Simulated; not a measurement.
Base system: W in the bcc (W type) structure (space group Im-3m, No. 229).

Space group Im-3m (No. 229); a = b = c = 3.184 Å, α = β = γ = 90.00°

```
atom  site  symmetry       x       y       z
----  ----  --------  ------  ------  ------
W       2a      m-3m  0.0000  0.0000  0.0000
```
(The calculation used a cell of 1 atom; values per cell refer to that cell.)

The other end (x = 1) is Mo in the bcc (W type) structure (space group Im-3m, No. 229): 15.79 Å³/atom, gap zero.

Method: PBE, no spin-orbit coupling.

Base values:

| Item | Value |
|---|---|
| Volume per atom | 16.13 Å³ |

It is then changed as follows: a fraction x = 0.75 of the W sites is given to Mo, ordered in a cell of 4 atoms (starting symmetry Immm) and fully relaxed.

Starting cell:

```yaml
crystal:
  lattice:
    - [0.00000, 0.00000, -3.16646]
    - [-3.16646, 3.16646, 0.00000]
    - [4.74970, 1.58323, 1.58323]
  atoms:
    - { symbol: Mo, position: [0.00000, 0.00000, 0.00000] }
    - { symbol: Mo, position: [0.50000, 0.50000, 0.00000] }
    - { symbol: W, position: [0.25000, 0.75000, 0.50000] }
    - { symbol: Mo, position: [0.75000, 0.25000, 0.50000] }
```

**Question.** How does this affect the volume per atom?

**Answer.** The volume per atom falls by 0.257 Å³ (16.13 Å³ → 15.88 Å³).

Each cell is one ordered arrangement of few atoms, which overstates ordering effects compared with a random alloy. Whether these cells are dynamically stable was not tested. The final runs are not spin-polarised.
